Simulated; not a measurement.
Base system: CsCaH3 in the cubic perovskite structure (space group Pm-3m, No. 221; a = 4.541 Å; a cell from a computed database, its experimental status unchecked). Axes: x, y, z lie along the cube axes.

It is then changed as follows: biaxial strain −1.07 %, plane normal [111], relaxed out of plane (Cartesian); in-plane vectors clamped, the third vector and the atoms free.

Levels (PAW): PBEsol (420 eV, no spin-orbit coupling); r2SCAN (500 eV, scalar-relativistic without spin-orbit coupling); HSE06 (420 eV, no spin-orbit coupling).

One geometry, relaxed with PBEsol, under each level:

```tsv
level	band gap	lowest conduction level above the VBM at special points	pressure
PBEsol	2.83 eV	F 2.83 eV; S₂ 2.84 eV; S₀ 2.84 eV; H₀ 4.62 eV	4.3 kbar
r2SCAN	3.55 eV	F 3.55 eV; S₂ 3.55 eV; S₀ 3.55 eV; H₀ 5.32 eV	15.9 kbar
HSE06	[?]	[?]	–
```

Q: Give the withheld HSE06 results.

A: 
- HSE06, band gap: 4.21 eV
- HSE06, lowest conduction level above the VBM at special points: F 4.21 eV; S₂ 4.22 eV; S₀ 4.22 eV; Γ 7.29 eV

Single points use the geometry relaxed with PBEsol. Their cutoffs differ, which shifts pressures a little. The hybrid gap comes from the SCF mesh plus the semilocal run's edge points and a few special points and is an upper bound. No phonon test of stability was made. Many cubic perovskites are stable only at high temperature; tilts and polar distortions were not tested. k-point labels follow each cell's own Brillouin zone.
